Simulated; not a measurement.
The parent structure is ZnS in the zinc blende structure (space group F-43m, No. 216; a = 5.3565 Å). Axes: x, y, z lie along the cube axes.

The values are results of plane-wave PAW DFT at the PBEsol level (unnamed code 420 eV), no SOC, not measurements.

A first run, uniaxial strain ε_zz = +0.65 %, gives secant values C11 ≈ 110 GPa and C12 ≈ 63 GPa from its stress. A second run applies biaxial strain +2.45 %, plane normal [001], relaxed out of plane.

Question: What does linear elasticity predict for −ε⊥/ε∥ in the second run, and what does the run give?

Answer: Linear elasticity: 2 C12/C11 = 1.15. The run gives 1.23; any difference comes from nonlinear terms at these strains and numerical noise.

No phonon test of stability was made.
